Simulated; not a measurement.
Consider the formation energy of BaH2O (P1) from the elements. Reaction: Ba (bcc) + 1/2 O2 (gas) + H2 (gas) → BaH2O (P1). Negative: the products are lower in energy. The value is per atom of the solid.

BaH2O (P1), 32 atoms in the cell; this is a structure built by hand that this text hasn't matched to a measured one, k-point mesh 5×5×5 on the run's own vectors.
```
CELL_PARAMETERS angstrom
      7.12492    -0.59144    -0.43446
     -0.67094     8.40219     0.02153
     -0.49286     0.02153     8.39959
ATOMIC_POSITIONS crystal
  Ba 0.25637 0.28603 0.02032
  Ba 0.77020 0.99816 0.18544
  O  0.64296 0.26021 0.98506
  O  0.39651 0.99547 0.24656
  H  0.00685 0.02147 0.97536
  H  0.00404 0.27170 0.23507
  Ba 0.20306 0.29386 0.51416
  Ba 0.76197 0.96742 0.71501
  O  0.57029 0.20360 0.53898
  O  0.38418 0.02221 0.77060
  H  0.97057 0.01545 0.47180
  H  0.99595 0.25870 0.74672
  Ba 0.24513 0.82024 0.99177
  Ba 0.78873 0.50075 0.18474
  O  0.62801 0.74543 0.98997
  O  0.45316 0.43524 0.30145
  H  0.05012 0.52480 0.97115
  H  0.00619 0.77633 0.22151
  Ba 0.22009 0.81118 0.49210
  Ba 0.76448 0.47029 0.72468
  O  0.55280 0.70012 0.55586
  O  0.36654 0.50177 0.77700
  H  0.99070 0.52307 0.47790
  H  0.00379 0.75289 0.72836
  H  0.56406 0.17891 0.91176
  H  0.45140 0.07014 0.33501
  H  0.56216 0.27745 0.44777
  H  0.43307 0.09983 0.69152
  H  0.54404 0.66666 0.91718
  H  0.47827 0.53268 0.36971
  H  0.48016 0.63779 0.63546
  H  0.23993 0.52669 0.78906
```

Ba (bcc, Im-3m), 1 atom in the cell, k-point mesh 18×18×18 on the run's own vectors. Conventional cell: a = 5.0200 Å, b = 5.0200 Å, c = 5.0200 Å, α = 90.00°, β = 90.00°, γ = 90.00°.

An isolated O2 molecule (triplet) in a box of 11 × 11 × 13 Å.

An isolated H2 molecule (singlet) in a box of 11 × 11 × 13 Å.

Computed with an electronic-structure code (plane waves, PAW), the program's default PAW set, cutoff 420 eV, 500 eV for r2SCAN. The structures are at rest with PBE; other levels are single points on them. HSE06 runs on coarser k-point meshes, mended by the PBE difference between the two meshes. Some cells are metallic or hold partly filled levels, where a hybrid on a coarse mesh is less sure. Neutral cells; Fermi-Dirac smearing of at most 0.10 eV in the solids, energies taken to zero width. The lattices are those relaxed with PBE, so at other levels the solids can be strained, which adds to the spread. Larger cells are relaxed on a coarser mesh till forces fall under 0.03 eV/Å, which some starts already meet. A dispersion term (D3(BJ), or D4 for r2SCAN) was computed beside these levels and is taken off wherever the name lacks it. Nuclei at rest; no vibrational terms. Cells are local rest points, mostly with their start's symmetry. The runs are scalar-relativistic, without spin-orbit coupling.

What value does r2SCAN give?

-1.39 eV/atom, for Ba (bcc) + 1/2 O2 (gas) + H2 (gas) → BaH2O (P1).

How does the value move with the functional?


```tsv
Method	value (eV/atom)	less r2SCAN
HSE06	-1.32	0.07
```

The levels shown span 0.07 eV/atom, from r2SCAN (-1.39) to HSE06 (-1.32).

The program is a quantum-chemistry and plane-wave code.
